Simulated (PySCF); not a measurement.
PySCF 2.14.0, PBE0/def2-svp: Al(H)(Me)2(HOMe) (CO.[CH3][AlH][CH3]), 16 atoms. The geometry is a generated start, not checked to be a minimum at this level.

- task: energy
- method: pbe0
- basis: def2-svp
- mol.max_memory: 7000 MB
- mf.init_guess: minao (default)
- mf.DIIS: CDIIS (default)
- mf.diis_space: 8 (default)
- mf.conv_tol: 1e-09 (default)
- mf.grids.level: 3 (default)
- basis functions (reference run): 129
- grid points (reference run): 183504

```xyz
16

Al     0.6453    -0.6409     0.3588
H      1.8536    -1.1970    -0.4900
C      1.2331     0.6037     1.8276
H      1.3941     1.6606     1.5795
H      2.1913     0.2496     2.2254
H      0.5512     0.6023     2.6847
C     -1.0075    -1.7630     0.5051
H     -1.9408    -1.2132     0.6761
H     -0.9211    -2.4584     1.3479
H     -1.1809    -2.3923    -0.3765
C     -0.8104     1.1369    -1.8784
O      0.1929     0.5987    -1.0346
H     -1.1028     2.1347    -1.5506
H     -1.6664     0.4726    -1.8013
H     -0.4760     1.1716    -2.9164
H      1.0445     1.0340    -1.1573
```
Charge 0, spin multiplicity 1.

The reference run uses exact four-centre integrals. Each setting ran once; only counts and results are compared.

Settings tried, all else as in the reference:
- COSX exchange (sgx_fit, pjs) with fitted J, mf.with_df.grids_level_i = 1, mf.with_df.grids_level_f = 4
- density fitting, auxbasis = def2-universal-jfit
- density fitting, auxbasis = autoaux
- COSX exchange (sgx_fit, pjs) with fitted J, mf.with_df.grids_level_i = 1, mf.with_df.grids_level_f = 2 (default)
- density fitting
- density fitting of J alone, exact K
- COSX exchange (sgx_fit, pjs) with fitted J, mf.with_df.grids_level_i = 1, mf.with_df.grids_level_f = 1
- COSX exchange (sgx_fit, pjs) with fitted J, mf.with_df.grids_level_i = 1, mf.with_df.grids_level_f = 3

Which of these stay within 1.0 meV/atom in energy of the reference run?

Within it: density fitting, auxbasis = autoaux; density fitting; COSX exchange (sgx_fit, pjs) with fitted J, mf.with_df.grids_level_i = 1, mf.with_df.grids_level_f = 2 (default); COSX exchange (sgx_fit, pjs) with fitted J, mf.with_df.grids_level_i = 1, mf.with_df.grids_level_f = 4; density fitting of J alone, exact K; COSX exchange (sgx_fit, pjs) with fitted J, mf.with_df.grids_level_i = 1, mf.with_df.grids_level_f = 3; COSX exchange (sgx_fit, pjs) with fitted J, mf.with_df.grids_level_i = 1, mf.with_df.grids_level_f = 1. Outside: density fitting, auxbasis = def2-universal-jfit.

```tsv
setting	energy against the reference
density fitting, auxbasis = autoaux	+0.0039 meV/atom
density fitting	−0.16 meV/atom
COSX exchange (sgx_fit, pjs) with fitted J, mf.with_df.grids_level_i = 1, mf.with_df.grids_level_f = 2 (default)	−0.23 meV/atom
COSX exchange (sgx_fit, pjs) with fitted J, mf.with_df.grids_level_i = 1, mf.with_df.grids_level_f = 4	−0.25 meV/atom
density fitting of J alone, exact K	−0.25 meV/atom
COSX exchange (sgx_fit, pjs) with fitted J, mf.with_df.grids_level_i = 1, mf.with_df.grids_level_f = 3	−0.25 meV/atom
COSX exchange (sgx_fit, pjs) with fitted J, mf.with_df.grids_level_i = 1, mf.with_df.grids_level_f = 1	−0.26 meV/atom
density fitting, auxbasis = def2-universal-jfit	+440 meV/atom
```

Total energies are compared; such shifts often cancel in part in energy differences. sgx_fit (COSX, pjs=True) fits J as well, so its difference is the sum of the grid's shift in exchange and the fit's in Coulomb. def2-universal-jfit is made for Coulomb alone and misses functions that exchange needs. Also tried and not ranked: density fitting, auxbasis = def2-universal-jkfit (same energy as a listed run). The tolerance is a choice made for this comparison.
